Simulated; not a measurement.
## Worked sum: surface energy of the Cu(100) slab, the mean of its two faces

This concerns the surface energy of the Cu(100) slab, the mean of its two faces. Reaction: 8 Cu (fcc) → cell A.

A: a slab of Cu (fcc, Fm-3m) cut along (100), 8 atoms, square cell of 2.57 Å (6.6 Å²), symmetry P4/nmm, 12.6 Å thick under 16 Å of vacuum, in-plane vectors held at the crystal's; planes from bottom to top: Cu × 8; all atoms within 0.5 Å of the crystal's sites, so no reconstruction; spin state with PBE: run without spin.

Setting: static, neutral cells (PAW) whose structures rest at the PBE level. The program runs with its default PAW set. Other levels take these structures. The lattices are those relaxed with PBE, so at other levels the solids can be strained, which adds to the spread. A D3(BJ) dispersion term was computed beside PBE and is taken off here; LDA was run without one.

Total energies of the cells in eV, at zero smearing width. They compare only within one column; the weights balance every element.

```tsv
cell	atoms	weight	PBE	LDA
A: Cu(100) slab	8	+1	-53000.17676	-52443.73650
Cu (fcc)	1	−8	-6625.17438	-6555.66998
```

PBE: (-53000.17676) − 8 × (-6625.17438) = 1.2183 eV; dividing by 2 × 6.588 Å² and converting at 16.022 J/m² per eV/Å² gives 1.48 J/m².

LDA: (-52443.73650) − 8 × (-6555.66998) = 1.6233 eV; dividing by 2 × 6.588 Å² and converting at 16.022 J/m² per eV/Å² gives 1.97 J/m².
